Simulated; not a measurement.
A self-consistent single point of MoPd (R-3m, 2 atoms in the cell) with the unnamed code

Level of theory: PBEsol, PAW files made with PBE (plane waves; the unnamed code).

The input file:

Unnamed-code input:
```yaml
crystal:
  lattice:
    - [1.387670, 0.801172, 4.644770]
    - [-1.387670, 0.801172, 4.644770]
    - [0.000000, -1.602343, 4.644770]
  atoms:
    - { symbol: Mo, position: [0.000000, 0.000000, 0.000000] }
    - { symbol: Pd, position: [0.500000, 0.500000, 0.500000] }
kpoints:
  mp_grid:
    grid: [14, 14, 14]
hamiltonian:
  xc: pbesol
  pseudopotentials:
    paw: { folder: ./paw }
    kind: paw
scf:
  occupations:
    method: gaussian
    width: 0.0037 Ry
output:
  forces: true
  eigenvalues: true
  stress: true
```

Output, abridged:

```
WARN basis.ecutwfc = 420 eV, the default
WARN dft: RAYON_NUM_THREADS=1 ignored (pool sized by the plan → 1); use --threads N
basis.fft_grid_basis auto: the FFT boxes are laid along the combinations [[1, 0, -1], [0, 1, -1], [0, 0, 1]] of the cell's own vectors, 2.775, 2.775 and 4.913 …
Pseudopotentials: kind: paw
Pseudopotential: Mo, paw, valence charge 14
Pseudopotential: Pd, paw, valence charge 18
Crystal: 2 atoms, lattice volume = 30.983 Å³
Basis set: ecut = 420 eV, 627 PW (Γ), FFT grids on a1−a3, a2−a3, a3, exchange–correlation on 40×40×72 points (8 copies of the dense FFT grid, shifted against one another)
Bands: 20, of which v1, the nominal top of the filled ones, is band 16 counted from 1 (15 counted from 0)
Symmetry: 12 space group operations
Space group: R-3m (ITA 166), of the structure as read, at distance tolerance 3.1e-5 Å
k-points: 288 of 2744
PAW frozen core: Mo, regenerated for the run's functional, and the local potential with it
PAW frozen core: Pd, regenerated for the run's functional, and the local potential with it
Initial density: superposition of atomic densities (chi_scale 0.1, normalization cell, long waves kept (reshape's long-wave potential 0.00 eV rms))
Initial wavefunctions: pseudopotential atomic-orbital guess
Eigensolver: davidson
Functional: x = pbesol(κ = 0.804, μ = 0.12345679012345678), c = pbesol(β = 0.046)
SCF iter   1: F=—  HF=-11809.340812 eV  |F-HF|=—  |Δ(HF+E_count)|=         —  Δρ=3.02e-1  dr2=5.57e1  ethr=3.10e-3  ⟨swp⟩=5.2  Hψ=22726  notcnv=0
all-band conjugate gradients solve this SCF's bands
preconditioner: auto → Kerker (q_TF=auto, 2.743 Å⁻¹)
SCF iter   2: F=—  HF=-11805.367968 eV  |F-HF|=—  |Δ(HF+E_count)|=    3.97e0  Δρ=1.43e-1  dr2=1.51e1  ethr=3.10e-3  ⟨swp⟩=2.0  Hψ=13680  notcnv=0  defer=84
SCF iter   3: F=—  HF=-11804.087988 eV  |F-HF|=—  |Δ(HF+E_count)|=    1.28e0  Δρ=2.45e-2  dr2=4.73e-1  ethr=3.10e-3  ⟨swp⟩=2.3  Hψ=10412  notcnv=0  defer=86
SCF iter   4: F=—  HF=-11804.022234 eV  |F-HF|=—  |Δ(HF+E_count)|=   6.58e-2  Δρ=9.37e-3  dr2=6.04e-2  ethr=1.48e-3  ⟨swp⟩=2.1  Hψ=8731  notcnv=0  defer=57
SCF iter   5: F=—  HF=-11804.015752 eV  |F-HF|=—  |Δ(HF+E_count)|=   6.48e-3  Δρ=2.34e-3  dr2=5.45e-3  ethr=1.89e-4  ⟨swp⟩=1.8  Hψ=6392  notcnv=0  defer=55
SCF iter   6: F=—  HF=-11804.014950 eV  |F-HF|=—  |Δ(HF+E_count)|=   8.02e-4  Δρ=4.61e-4  dr2=3.93e-5  ethr=1.70e-5  ⟨swp⟩=1.6  Hψ=6092  notcnv=0  defer=47
SCF iter   7: F=—  HF=-11804.014952 eV  |F-HF|=—  |Δ(HF+E_count)|=   1.76e-6  Δρ=1.23e-4  dr2=4.77e-6  ethr=1.23e-7  ⟨swp⟩=2.1  Hψ=8217  notcnv=0  defer=45
SCF iter   8: F=—  HF=-11804.014951 eV  |F-HF|=—  |Δ(HF+E_count)|=   5.19e-7  Δρ=2.35e-5  dr2=1.37e-7  ethr=1.49e-8  ⟨swp⟩=2.4  Hψ=8284  notcnv=0  defer=45
SCF iter   9: F=-11804.014951 eV  HF=-11804.014951 eV  |F-HF|=1.07e-8  |Δ(HF+E_count)|=   1.57e-8  Δρ=5.71e-6  dr2=1.34e-8  ethr=3.13e-10  ⟨swp⟩=5.2  Hψ=20687  notcnv=0
SCF 1 converged in 9 iterations: F = -11804.014951 eV  dr2 = 1.34e-8
SCF converged after 9 iterations
Free energy (F): -11804.014951 eV
Harris-Foulkes:  -11804.014951 eV  (|F-HF|=1.07e-8)
Internal energy: -11804.012628 eV  (E = F + TS)
E sigma→0 (E₀):  -11804.013789 eV
Entropy (-TS):   -0.002323 eV (-1.162 meV/atom)
Fermi energy:    19.959652 eV
--- Per-component energies (eV) ---
  E_band       = -213.557145
  E_kinetic    = 867.530330
  E_local      = -2752.496362  (includes V_loc(G=0)·N_el)
  E_nonlocal   = 521.555559
  E_hartree    = 1064.442613
  E_xc         = -312.489664
  E_vxc        = -393.436023  (∫ρ·V_xc dr)
  E_paw        = -6898.244594  (= ΣΔE_a)
  E_vpaw       = -585.600456  (= ΣTr[D̂ρ^β])
  E_aug_tail   = 0.000271  (compensation charges beyond the density's cutoff)
  E_ewald      = -4294.822606
  E_core_change = 0.511825  (= ΣΔE_core)
  E_smearing   = -0.002323  (= −TS)
  E_closure    = 0.000000  (closes the sum)
  Σ components = -11804.014951   (vs F -11804.014951, Δ=0.00e0)
--- Forces (eV/Å), atoms counted from 1 ---
  atom   1  Mo     0.00000000     0.00000000    -0.00000000
  atom   2  Pd     0.00000000    -0.00000000    -0.00000000
  max |Σ_I F_I| component: 6.24e-29 eV/Å
--- Stress (GPa, compression-positive) ---
      -10.250288       0.000000      -0.000000
        0.000000     -10.250288       0.000000
       -0.000000       0.000000     -10.113195
  P = ⅓ Tr σ = -10.2046 GPa (-102.046 kbar)
  The stress holds the Pulay correction. Without it, at fixed plane waves, as pw.x and ABINIT print it: P = -10.2319 GPa
--- Band table (eV; the first three rows and the last of 288) ---
  k-point 0: bands = ["-64.7780", "-41.0505", "-30.6691", "-30.2726", "-30.2726", "-15.2293", "-14.4281", "-14.4281", "12.5381", "14.4349", "16.7485", "16.7485", "17.3808", "17.6224", "17.6224", "19.8556", "19.8556", "20.4486", "22.4772", "22.4772"]
  k-point 1: bands = ["-64.7765", "-41.0415", "-30.6671", "-30.2869", "-30.2761", "-15.2211", "-14.4896", "-14.4421", "12.7174", "14.5734", "16.6698", "16.8493", "17.4416", "17.4830", "17.6421", "19.6054", "19.9875", "20.1426", "22.4020", "23.0358"]
  k-point 2: bands = ["-64.7720", "-41.0162", "-30.6614", "-30.3270", "-30.2860", "-15.1981", "-14.6597", "-14.4809", "13.2258", "14.9414", "16.4740", "17.0219", "17.1372", "17.6828", "17.7090", "19.0490", "19.6665", "20.3969", "22.1942", "24.1231"]
  k-point 287: bands = ["-64.7780", "-41.0518", "-30.6634", "-30.2726", "-30.2726", "-15.2488", "-14.4287", "-14.4287", "13.9997", "14.5681", "16.3830", "16.8665", "16.8665", "17.9721", "18.0931", "18.0931", "19.3611", "19.3611", "21.9726", "21.9726"]
```

The run converged in 9 iterations.

The starting cell comes from a database of computed structures (which also holds hypothetical and non-ambient phases and stackings), without a prior relaxation at this level. Spin polarisation is off. With a pressure of about -10 GPa the cell is away from its equilibrium volume at this level. The unnamed code's pressure includes its estimate of the finite-basis (Pulay) stress.
